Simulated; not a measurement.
Base system: BN in the zinc blende structure (space group F-43m, No. 216).

```xyz
2
Lattice="0.0000 1.8028 1.8028 1.8028 0.0000 1.8028 1.8028 1.8028 0.0000" Properties=species:S:1:pos:R:3 pbc="T T T"
B      0.0000     0.0000     0.0000
N      0.9014     0.9014     0.9014
```

Cartesian axes are those of the cell as printed.

All numbers come from plane-wave PAW DFT at the PBEsol level (unnamed code 420 eV), scalar-relativistic without spin-orbit coupling.

Strains are applied to the cell and any free atomic positions relax; under biaxial strain the out-of-plane vector relaxes too.

One change was made to it. Results:

| quantity | base | after |
|---|---|---|
| energy relative to the base (free energy F) | 0 meV/atom | +14 meV/atom |
| valence-band top at Γ (three highest levels, from the VBM) | 0.00, 0.00, 0.00 eV | 0.00, 0.00, -0.31 eV |
| band gap | 4.30 eV | 4.05 eV |

Task: Name the change that was made.
(A) biaxial strain −1.50 %, plane normal [001], relaxed out of plane
(B) biaxial strain −2.00 %, plane normal [001], relaxed out of plane
(C) biaxial strain +1.00 %, plane normal [001], relaxed out of plane
(D) biaxial strain −3.00 %, plane normal [001], relaxed out of plane

Result: B, biaxial strain −2.00 %, plane normal [001], relaxed out of plane. For comparison, the energy relative to the base in the other runs: biaxial strain −3.00 %, plane normal [001], relaxed out of plane gives +31 meV/atom; biaxial strain −1.50 %, plane normal [001], relaxed out of plane gives +7.6 meV/atom; biaxial strain +1.00 %, plane normal [001], relaxed out of plane gives +3.2 meV/atom.

No phonon test of stability was made.
